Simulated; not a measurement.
Si under load (space group I4_1/amd), r2SCAN with spin-orbit coupling, rigid bands run with an electronic-structure code. Condition of this run: biaxial stress xx = yy = 2 GPa (compression positive) (the target of the relaxation). Band gap 0.63 eV, N_c = 2.00e19 cm⁻³ and N_v = 1.04e19 cm⁻³ at 300 K, conductivity masses along z (a = (0.00, 2.69, 2.74) Å; b = (2.69, 0.00, 2.74) Å; c = (2.69, 2.69, 0.00) Å) of 0.209 mₑ (electrons) and 0.320 mₑ (holes). Take k_BT = 0.02585 eV.

Question: What thermal injection velocity √(2k_BT/πm) limits a ballistic channel along the direction named?

Answer: 1.18e7 cm/s for electrons and 9.51e6 cm/s for holes, a ratio of √(m_h/m_e) = 1.24, for dilute carriers.

Question: Find the intrinsic carrier density and the intrinsic Fermi level.

Answer: n_i = √(N_c N_v) exp(−E_g/2k_BT) = 1.44e19 × exp(−12.18) = 7.4e13 cm⁻³. The level lies (k_BT/2) ln(N_v/N_c) = -8 meV from mid-gap (positive towards the conduction band). Each 0.1 eV added to the gap lowers n_i by a factor of 6.9.

Question: What built-in voltage has an abrupt junction with N_A = 1e16 and N_D = 1e17 cm⁻³, all dopants ionised?

Answer: V_bi = E_g/e − (k_BT/e) ln(N_c N_v/(N_A N_D)) = 0.63 − 0.02585 × 12.25 = 0.31 V, for the computed gap.

Rigid bands with the computed gap, which r2SCAN puts well below silicon's real one, so that n_i comes out orders of magnitude too high and V_bi too low; masses take one relaxation time for all states.
